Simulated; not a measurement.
## hypothetical rock salt BAs with two functionals, uniaxial stress, 5 GPa compression along z

The parent structure is BAs in the rock salt structure (space group Fm-3m, No. 225; a = 4.6143 Å; a hypothetical phase, not in the database extracts checked; relaxed with 0.1 eV smearing). Axes: x, y, z lie along the cube axes.

(Cell as relaxed with PBE.)

Levels (PAW): PBE (420 eV, scalar-relativistic without spin-orbit coupling); PBEsol (420 eV, no spin-orbit coupling).

Each level relaxes its own structure.

```
base                      PBE    PBEsol
-------------------  --------  --------
volume per atom      12.28 Å³  11.92 Å³
lattice parameter a   4.614 Å   4.569 Å
band gap                 zero      zero
```

Modification: uniaxial stress, 5 GPa compression along z; all other stress components relax to zero.

```tsv
quantity	PBE	PBEsol
energy relative to the base (free energy F)	+4.6 meV/atom	+4.1 meV/atom
secant Young's modulus along z	200 GPa	220 GPa
shortest interatomic distance	2.249 Å	2.231 Å
band gap	zero	zero
```

PBE's energy relative to the base lies 0.5 meV/atom above PBEsol's; PBE's secant Young's modulus along z lies below PBEsol's; PBE's shortest interatomic distance lies 0.018 Å above PBEsol's (0.8 %); the two agree on the band gap. Neither level is exact; PBEsol is the comparison here, not a measurement.

Load acts through the strain it causes; cell and atoms are relaxed under it. Stability under load was not tested beyond the relaxation. All final runs are without spin polarisation.
